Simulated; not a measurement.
Step 3 of the relaxation of C on the Hf site + O vacancy in polar orthorhombic HfO2, charge 0: positions (Å) and forces (eV/Å). Method: PBE, PAW (plane waves to 420 eV). 2×2×2 shifted k-points, no spin polarisation. The relaxation began from host sites, with small random moves.

```
95
Lattice="10.5877 0.0000 0.0000 0.0000 10.1382 0.0000 0.0000 0.0000 10.2024" Properties=species:S:1:pos:R:3:forces:R:3 pbc="T T T"
C      0.4275     1.0244     1.2223    0.9580   -2.5824   -0.5545
Hf     2.4254     1.3593     3.8370   -0.2168    0.4178    0.0067
Hf     2.7658     3.6672     1.3180   -0.5623   -0.1051   -0.0279
Hf     5.1127     3.7194     3.8623   -0.1583   -0.0228    0.1136
O      0.7029     0.3599     3.1961    0.2105   -0.2170   -0.2641
O      1.2499     2.7165     0.0278    0.4863    0.6757   -0.5200
O      1.3900     2.8138     2.6675    0.2971    0.3837    0.3705
O      1.8807     0.3592     0.6383   -2.1977    0.8569    0.7742
O      3.3566     4.7324     3.1513    0.0732    0.1843    0.1303
O      3.8661     2.3328     0.0494   -0.0842   -0.2495   -0.0244
O      4.0806     2.3533     2.5846    0.0432   -0.0517    0.0057
O      4.5680     4.7256     0.5940    0.0213    0.1041   -0.0448
Hf     0.1791     1.3334     6.4251    0.1499    0.2596   -0.3068
Hf     2.4241     1.3712     9.0005    0.0088    0.9474   -0.3746
Hf     2.8273     3.7200     6.4314   -0.1505   -0.1692   -0.1066
Hf     5.0999     3.7264     8.9691    0.1032    0.0268    0.1465
O      0.7199     0.3400     8.2164   -0.0359   -0.1634    0.1510
O      1.2238     2.7355     5.1841    0.1152   -0.1822    0.3149
O      1.4261     2.7311     7.6899    0.0728   -0.2587    0.0406
O      1.9385     0.3577     5.6899    0.0046   -0.1561    0.0701
O      3.3576     4.7337     8.2399    0.0028    0.0629   -0.0031
O      3.8459     2.3450     5.1400    0.0978    0.0299    0.0494
O      4.0664     2.3518     7.7072   -0.0455   -0.0134   -0.0267
O      4.5866     4.7252     5.6861    0.0363    0.0517   -0.0397
Hf     0.1841     6.4354     1.3179   -0.1436   -0.2782   -0.0760
Hf     2.4886     6.4343     3.8825    0.0809   -0.2041    0.0182
Hf     2.7829     8.8034     1.3285    0.6843   -0.8784    0.4540
Hf     5.0976     8.7716     3.8758    0.1647   -0.1018    0.1017
O      0.7061     5.4791     3.1793    0.0603    0.3481   -0.0883
O      1.2180     7.7932     0.0439    0.0462    0.2438    0.0920
O      1.4339     7.7904     2.6043    0.0679    0.3249   -0.1819
O      1.9201     5.4112     0.6011    0.0284    0.0827    0.0896
O      3.3677     9.7949     3.1494   -0.2428   -0.0107   -0.2690
O      3.8466     7.4294     0.0534   -0.0563    0.0187    0.1327
O      4.0726     7.4096     2.6057   -0.1028    0.0867   -0.0579
O      4.5618     9.7932     0.5906   -0.3925   -0.0430    0.0442
Hf     0.1831     6.4393     6.4376   -0.0216   -0.1337    0.1872
Hf     2.4679     6.4169     8.9875   -0.1157   -0.2473   -0.1229
Hf     2.8115     8.8022     6.4369    0.0199    0.0530    0.0160
Hf     5.1164     8.7933     8.9739    0.0036    0.0230   -0.0596
O      0.6977     5.3892     8.2585    0.1591    0.2992   -0.0276
O      1.2172     7.8043     5.1545    0.0042    0.0826   -0.0120
O      1.4365     7.7845     7.7052   -0.0142   -0.0042    0.0336
O      1.9294     5.4135     5.7002   -0.0123   -0.0084   -0.1301
O      3.3499     9.8042     8.2556   -0.0473   -0.0624    0.1082
O      3.8621     7.4148     5.1637    0.0140    0.0496   -0.0446
O      4.0819     7.4136     7.7043    0.0355    0.0460    0.0087
O      4.5849     9.7889     5.6985   -0.0183   -0.0617    0.0218
Hf     5.4426     1.3381     1.3011    0.3215    0.4016    0.1032
Hf     7.6378     1.2371     3.9628    0.1812    0.3971    0.0291
Hf     8.0358     3.8060     1.2128    0.1376   -0.3884    0.4914
Hf    10.5462     3.8117     3.9441   -0.1736   -0.1626   -0.0461
O      5.9654     0.3380     3.1448   -0.2479   -0.2497    0.0330
O      6.4637     2.7168     0.0396   -0.2997    0.1449   -0.0009
O      6.8238     2.6872     2.5876    0.1758   -0.3685   -0.0170
O      7.2067     0.3426     0.6038    0.1365   -0.3041   -0.0398
O      8.6898     4.5550     3.1314    0.2566   -0.0019   -0.1793
O      9.0385     2.4304     0.0797   -0.3362    0.4115   -0.5025
O      9.8552     4.7525     0.6261    0.0625    0.1777   -0.1337
Hf     5.4306     1.3526     6.4483   -0.2054    0.1468    0.2271
Hf     7.7796     1.3619     9.0143    0.0995    0.2888    0.0073
Hf     8.1149     3.7047     6.4111    0.1321   -0.0447   -0.0698
Hf    10.4195     3.6897     9.0208    0.0978   -0.4782    0.5892
O      6.0005     0.3467     8.2529   -0.0943   -0.0544    0.0597
O      6.4857     2.7100     5.1607   -0.1006   -0.0743    0.0677
O      6.7327     2.7238     7.6999    0.0138   -0.0361   -0.0256
O      7.1918     0.3196     5.7236   -0.0390   -0.0295    0.0557
O      8.6502     4.7269     8.2295   -0.1958    0.1497   -0.0294
O      9.1751     2.3373     4.9582   -0.0145   -0.0035   -0.2528
O      9.3805     2.3518     7.6604   -0.0791   -0.1457   -0.0974
O      9.8881     4.7225     5.7100    0.0695    0.1221    0.0813
Hf     5.4341     6.4302     1.3162   -0.0005    0.0427   -0.0766
Hf     7.7880     6.3827     3.8628   -0.0610   -0.0847   -0.0666
Hf     8.1517     8.8011     1.3123   -0.5032    0.1334    0.3641
Hf    10.4237     8.8206     3.8632   -0.0884   -0.1212    0.1159
O      6.0274     5.3984     3.1248    0.1215   -0.0622   -0.0688
O      6.5036     7.7877     0.0444   -0.0482    0.1755   -0.0600
O      6.7399     7.7887     2.6007    0.0217    0.0163   -0.0854
O      7.1919     5.4483     0.5536   -0.0240    0.0848   -0.1822
O      8.6467     9.8262     3.1675    0.0698   -0.0793   -0.3303
O      9.1518     7.4089     0.0409    0.0788    0.3011    0.0987
O      9.3571     7.4033     2.5964    0.0943    0.0549    0.0505
O      9.9183     9.7946     0.6118    0.9748    0.6697    0.2212
Hf     5.4647     6.4177     6.4261   -0.0082   -0.0623   -0.0034
Hf     7.7764     6.4338     8.9424   -0.0314   -0.1535   -0.1026
Hf     8.1255     8.7685     6.4333    0.1421   -0.2757   -0.0638
Hf    10.4106     8.8305     9.0081    0.0251   -0.2422   -0.4696
O      6.0080     5.4109     8.2377   -0.0138    0.0586   -0.0585
O      6.5212     7.7653     5.1326    0.0048   -0.0111   -0.0189
O      6.7251     7.7911     7.6894    0.0476    0.0433   -0.0474
O      7.2346     5.3936     5.6864    0.0420   -0.0238   -0.0563
O      8.6528     9.8026     8.2225    0.0512    0.0663    0.2725
O      9.1534     7.3910     5.1513    0.0298    0.0241    0.0479
O      9.3843     7.4239     7.7095   -0.1216    0.1292   -0.0278
O      9.8699     9.7880     5.6896   -0.1311   -0.0377    0.0799
```

The cell's energy here lies 3.35 eV above the relaxed end, reached after 22 steps.
